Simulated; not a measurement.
The reference is CoCl₃ in the ReO3 type structure (space group Pm-3m, No. 221; a = 4.6586 Å; ferromagnetic; a hypothetical phase, not in the database extracts checked; relaxed with 0.1 eV smearing).

Structures relaxed with PBE (PAW; 420 eV plane waves; spin-orbit coupling left out).

Base:

Simulated powder pattern, Cu Kα, λ = 1.54184 Å (kinematic, ideal powder, no thermal factors, no anomalous dispersion; the 14 strongest lines at most, above 2 %, up to 2θ = 90°):

```tsv
2θ (°)	I/Imax (%)	hkl
19.05	100	(100)
27.07	5.3	(110)
33.31	6.5	(111)
38.66	44	(200)
43.44	41	(210)
47.83	2.6	(211)
55.82	26	(220)
59.53	18	(221)
69.96	8.5	(222)
73.26	7.6	(320)
82.90	4.0	(400)
86.05	9.8	(322)
```

It is then changed as follows: the cell is scaled by 1.0118 in all directions; the atoms relax in the strained cell.

Where do the lines fall after the change?


Simulated powder pattern, Cu Kα, λ = 1.54184 Å (kinematic, ideal powder, no thermal factors, no anomalous dispersion; the 14 strongest lines at most, above 2 %, up to 2θ = 90°):

| 2θ (°) | I/Imax (%) | hkl |
|---|---|---|
| 18.83 | 100 | (100) |
| 26.75 | 5.3 | (110) |
| 32.91 | 6.6 | (111) |
| 38.19 | 44 | (200) |
| 42.90 | 42 | (210) |
| 47.23 | 2.6 | (211) |
| 55.11 | 27 | (220) |
| 58.77 | 19 | (221) |
| 69.02 | 8.6 | (222) |
| 72.27 | 7.7 | (320) |
| 81.72 | 4.0 | (400) |
| 84.81 | 9.9 | (410) |

The indices refer to the base's conventional cell; one index is shown for lines that coincide.

Whether these cells are dynamically stable was not tested. No Hubbard U is applied and the magnetic state is the run's own (CoCl3 ferromagnetic); other magnetic orders, which need larger cells, were not tried and can change the gap.
